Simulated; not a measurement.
# Response to strain in BP

Start from BP in the zinc blende structure (space group F-43m, No. 216).

```
CELL_PARAMETERS angstrom
      0.00000     2.27418     2.27418
      2.27418     0.00000     2.27418
      2.27418     2.27418     0.00000
ATOMIC_POSITIONS crystal
  B  0.00000 0.00000 0.00000
  P  0.25000 0.25000 0.25000
```

Cartesian axes are those of the cell as printed.

Strains are applied to the cell and any free atomic positions relax.

The values are results of PBE (PAW, without spin-orbit coupling), not measurements.

| change | band gap | smallest direct gap | gap character |
|---|---|---|---|
| base | 1.25 eV | 3.39 eV | – |
| tensor shear ε_xy = +1.43 % | 1.04 eV | 3.04 eV | indirect, Γ → Γ–X (89 % along) |
| tensor shear ε_xy = +2.00 % | 0.89 eV | 2.90 eV | indirect, Γ → X |
| tensor shear ε_xy = +0.86 % | 1.15 eV | 3.18 eV | indirect, Γ → k = (0.417, 0.417, 0) in the run's primitive reciprocal basis |
| tensor shear ε_xy = +0.29 % | 1.22 eV | 3.32 eV | indirect, Γ → k = (0.417, 0.417, 0) in the run's primitive reciprocal basis |
| tensor shear ε_xy = +1.14 % | 1.10 eV | 3.11 eV | indirect, Γ → Γ–X (89 % along) |
| tensor shear ε_xy = +0.57 % | 1.19 eV | 3.25 eV | indirect, Γ → k = (0.417, 0.417, 0) in the run's primitive reciprocal basis |

Stability against distortions was not tested. Labels are those of the standard path for the cell's own space group.
